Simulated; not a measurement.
## What uniaxial strain ε_zz = +2.00 % does to GaN

The reference is GaN in the zinc blende structure (space group F-43m, No. 216; a = 4.549 Å). Axes: x, y, z lie along the cube axes.

The change: the cell is stretched by 2.00 % along z with no lateral relaxation, atoms relaxed at fixed cell.

The values are results of DFT with PBE, PAW potentials and a 420 eV plane-wave cutoff, without spin-orbit coupling, not measurements. k-mesh 12×12×12 (Γ-centred); smearing 0.05 eV (Fermi–Dirac).

The volume per atom increases by 0.24 Å³ to 12.00 Å³ and the space group goes from F-43m (No. 216) to I-4m2 (No. 119). The shortest interatomic distance goes up by 0.013 Å to 1.983 Å and the energy grows by 3.7 meV/atom. The pressure (mean of the normal stresses, compression positive) goes from zero to -32.8 kbar and the band gap falls by 0.16 eV (1.54 eV → 1.38 eV). The gap character remains direct at Γ and the valence-band top at Γ (three highest levels, from the VBM) goes from 0.00, 0.00, 0.00 eV to 0.00, 0.00, -0.09 eV. The stress (xx, yy, zz, yz, xz, xy; compression positive) comes out as (-2.43, -2.43, -4.98, 0.00, 0.00, 0.00) GPa.

Final structure:

```
CELL_PARAMETERS angstrom
      0.00000     2.27425     2.31974
      2.27425     0.00000     2.31974
      2.27425     2.27425     0.00000
ATOMIC_POSITIONS crystal
  Ga 0.00000 0.00000 0.00000
  N  0.25000 0.25000 0.25000
```

Stability against distortions was not tested. This is not the structure that GaN has at room temperature and ambient pressure. Labels are those of the standard path for the cell's own space group.
